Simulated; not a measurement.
**Ba, alloy series**

Base system: Ba in the bcc (W type) structure (space group Im-3m, No. 229; a = 5.0687 Å).

The other end (x = 1) is Be in the bcc (W type) structure (space group Im-3m, No. 229; a model cell, its experimental status unchecked): 7.81 Å³/atom, gap zero; this end may not be an ambient phase.

Be replaces a fraction x of Ba; each row is one arrangement (x, atoms in the cell, starting space group or random), fully relaxed.

All numbers come from r2SCAN (PAW, scalar-relativistic without spin-orbit coupling).

Notes on the quantities. mixing energy: to 0.01 eV only: unlike meshes or grids; against an end that may be hypothetical; deviation of the volume from the linear: Vegard-type) interpolation.

| change | mixing energy | band gap | deviation of the volume from the linear |
|---|---|---|---|
| base | – | zero | – |
| x(Be) = 0.25, 4 atoms, Immm | +0.30 eV/atom | zero | -8.4 % |
| x(Be) = 0.5, 4 atoms, Fd-3m | +0.59 eV/atom | 0.14 eV | -28.5 % |
| x(Be) = 0.5, 4 atoms, Imma | +0.34 eV/atom | zero | -22.1 % |
| x(Be) = 0.667, 3 atoms, P-3m1 | +0.51 eV/atom | zero | -12.0 % |

Each cell is one ordered arrangement of few atoms, which overstates ordering effects compared with a random alloy. Whether these cells are dynamically stable was not tested. Under x(Be) = 0.25, 4 atoms, Immm, x(Be) = 0.5, 4 atoms, Imma and x(Be) = 0.667, 3 atoms, P-3m1 the cell changed shape so far that it is another structure. This is not the structure that Be has at room temperature and ambient pressure.
